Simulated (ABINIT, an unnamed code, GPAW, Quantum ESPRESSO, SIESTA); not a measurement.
# One structure in several programs: Hf4AlSi (I422, 6 atoms in the cell)

Self-consistent single point.

```yaml
crystal:
  lattice:
    - [-3.32953, 3.32953, 2.60735]
    - [3.32953, -3.32953, 2.60735]
    - [3.32953, 3.32953, -2.60735]
  atoms:
    - { symbol: Hf, position: [0.40414, 0.90414, 0.80828] }
    - { symbol: Hf, position: [0.90414, 0.09586, 0.50000] }
    - { symbol: Hf, position: [0.09586, 0.59586, 0.19172] }
    - { symbol: Hf, position: [0.59586, 0.40414, 0.50000] }
    - { symbol: Al, position: [0.50000, 0.50000, 0.00000] }
    - { symbol: Si, position: [0.00000, 0.00000, 0.00000] }
```

All programs got the same cell, k-point mesh and kind of occupations (in the unnamed code's words: kpoints.mp_grid.grid = 6 6 6; scf.occupations.method = gaussian; scf.occupations.width = 0.1 eV); potentials, basis and cutoffs are each program's usual ones.

| code | model | pressure (GPa) | largest force (eV/Å) | k-points | cutoff |
|---|---|---|---|---|---|
| Quantum ESPRESSO | PBEsol, PseudoDojo standard norm-conserving (PBESOL) pseudopotentials | -1.93 | 0.001 | 30 | 60 Ry |
| ABINIT | PBEsol, norm-conserving pseudopotentials (PseudoDojo nc-sr-04 PBEsol standard) | -1.93 | 0.001 | 30 | 29 Ha |
| SIESTA | GGA PBEsol, numerical atomic orbitals DZP, PseudoDojo PBEsol standard norm-conserving potentials (rewritten from UPF to PSML) | -2.84 | 0.106 | 132 | grid 300 Ry |
| GPAW | PBEsol, GPAW PAW datasets PBEsol (made by gpaw-setup) | -1.65 | 0.003 | 30 | 600 eV |
| unnamed code | PBEsol, PAW files made with PBE | -2.20 | 0.007 | 30 | default |

The spread over the programs that give each value: pressure within 1.19 GPa; largest force within 0.105 eV/Å.

The starting cell comes from a database of computed structures (which also holds hypothetical and non-ambient phases and stackings), without a prior relaxation at this level. On the unnamed code's run: Spin-orbit coupling is off.

### Question
Why do the programs differ, and what cannot be compared?

### Answer
Differences of this kind can come from the potentials, where these differ, and from what each basis and cutoff leave unconverged. The valence holds different numbers of electrons (Quantum ESPRESSO 55, ABINIT 55, SIESTA 55, GPAW 55, the unnamed code 111). The zero of total energies and Fermi levels follows the potentials and each program's conventions, so they are not compared here. SIESTA uses small atom-centred bases, whose incompleteness enters pressures, forces and empty levels differently from a plane-wave cutoff. The unnamed code's pressure is given at a fixed set of plane waves, as the other plane-wave codes print theirs; with its correction for the finite basis it is -2.16 GPa. The programs reduce the same mesh by symmetry to different extents, which changes the work and not the result. In the force vectors, SIESTA lies more than 0.08 eV/Å from the median of the plane-wave programs.

Left out of this page: Elk and FLEUR (not drawn, or without a comparable value).

Keys are those of the unnamed code.
